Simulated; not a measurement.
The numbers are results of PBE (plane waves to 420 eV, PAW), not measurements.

Electrostatic potential energy of an electron, averaged over planes parallel to the surface, in eV from the Fermi level, for O on the unreconstructed (0001) surface of MoP (top plane Mo), one in a 1x1 cell, started at the site 'over P at depth 1.4 Å':

(z (Å), V (eV)): (5.51, 4.12); (5.80, 4.12); (6.09, 4.12); (6.38, 4.11); (6.67, 4.09); (6.96, 4.05); (7.25, 3.99); (7.54, 3.86); (7.83, 3.62); (8.12, 3.17); (8.41, 2.31); (8.70, 0.67); (8.99, -3.09); (9.28, -9.56); (9.57, -15.49); (9.86, -17.35); (10.15, -14.44); (10.44, -10.01); (10.73, -9.53); (11.02, -11.96); (11.31, -12.28); (11.60, -9.36); (11.89, -5.63); (12.18, -7.06); (12.47, -12.72); (12.76, -17.23); (13.05, -17.14); (13.34, -12.60); (13.63, -7.35); (13.92, -7.04); (14.21, -10.73); (14.50, -12.51); (14.79, -10.79); (15.08, -7.14); (15.37, -7.45); (15.66, -12.68); (15.95, -17.19); (16.24, -17.24); (16.53, -12.73); (16.82, -7.23); (17.11, -6.24); (17.40, -9.99); (17.69, -12.37); (17.98, -11.27); (18.27, -7.82); (18.56, -7.46); (18.85, -12.48); (19.14, -17.19); (19.43, -17.67); (19.72, -13.82); (20.01, -10.07); (20.30, -6.84); (20.59, -3.20); (20.88, 1.63); (21.17, 5.18); (21.46, 6.04); (21.75, 6.35); (22.04, 6.46); (22.33, 6.50); (22.62, 6.51); (22.91, 6.52); (23.20, 6.52); (23.49, 6.52); (23.78, 6.52); (24.07, 6.52); (24.36, 6.52); (24.65, 6.52)

Slab: 8 atoms, 9.4 Å thick at the start under the adsorbate (thin: gaps and levels are the slab's own); k 10x10x1, smearing 0.1 eV, dipole-corrected; 3 atoms held, the rest relaxed; start symmetry kept, larger cells not searched; no spin, no spin-orbit, no U, no dispersion correction.

**Question.** The surface cell has an area of 9.10 Å². What dipole along the normal does the step between the two vacuum levels imply?

**Answer.** the top vacuum level lies 2.39 eV above the bottom one; p = −ε₀ A ΔV/e gives -0.120 e·Å a cell.
